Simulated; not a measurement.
Levels about the gap of amorphous germanium oxide (Ge₂₀O₄₀) (60 atoms in a cell of 998 Å³, 3.48 g/cm³; zone centre alone, so wide bands show as single levels with stretches between that a denser mesh fills), at the geometry that PBE relaxed, where it gives 0.0 GPa on a denser mesh. The participation number counts the atoms over which a state spreads; weights are charges in smoothed Voronoi cells. The levels come from a single point, so bond lengths are those of that geometry. Method of the levels: PBE, scalar-relativistic without spin-orbit coupling. Sampling: the zone centre alone; Fermi-Dirac width 0.02 eV; no spin polarisation. At PBE the levels at the filled edge of the gap are localised (band-tail or defect states), and the nearest spread-out levels lie 2.9 eV apart at the zone centre.

The cell was made by melting and quenching with the CHGNet potential and then relaxed with DFT. O atoms were pushed apart under 1.9 Å during the dynamics, to hinder bonds among them. The hot cell started wider than the set density and was brought back towards it in steps. It is the lowest in DFT energy of 2 quenches. It is a model cell: composition and starting density were chosen by hand, and all elements were melted together. No dispersion term was used. A short ab initio anneal came between quench and relaxation. Its density started from a set value of 3.51 and ended at 3.48 g/cm³. The simulated quench (nominally 170 K/ps over its main leg) is rapid and tends to freeze in more defects than a deposited or slowly cooled glass has. One small periodic cell is one sample of the glass; other quenches scatter about these values. Volume and shape were free in the relaxation.

| E - E(highest filled), eV | filling | participation number | largest on | weight O | weight Ge |
|---|---|---|---|---|---|
| -0.69 | filled | 21.8 | O, 2 neighbours | 0.96 | 0.04 |
| -0.60 | filled | 15.1 | O, 2 neighbours | 0.96 | 0.04 |
| -0.55 | filled | 9.5 | O, 2 neighbours | 0.95 | 0.05 |
| -0.47 | filled | 6.0 | O, 2 neighbours | 0.97 | 0.03 |
| -0.45 | filled | 10.0 | O, 3 neighbours | 0.96 | 0.04 |
| -0.32 | filled | 6.3 | O, 2 neighbours | 0.96 | 0.04 |
| 0.00 | filled | 3.1 | O, 2 neighbours | 0.97 | 0.03 |
| 2.35 | empty | 55.7 | Ge, 5 neighbours | 0.63 | 0.37 |
| 3.80 | empty | 32.4 | Ge, 5 neighbours | 0.59 | 0.41 |
| 4.05 | empty | 35.4 | Ge, 4 neighbours | 0.59 | 0.41 |
| 4.11 | empty | 34.9 | Ge, 4 neighbours | 0.59 | 0.41 |
| 4.27 | empty | 32.5 | Ge, 4 neighbours | 0.59 | 0.41 |
| 4.58 | empty | 34.2 | Ge, 4 neighbours | 0.60 | 0.40 |
| 4.63 | empty | 39.1 | Ge, 4 neighbours | 0.61 | 0.39 |

Most localised among these is the filled level at +0.00 eV, on a O atom, which has 2 neighbours (Ge 1.76 Å, Ge 1.88 Å).
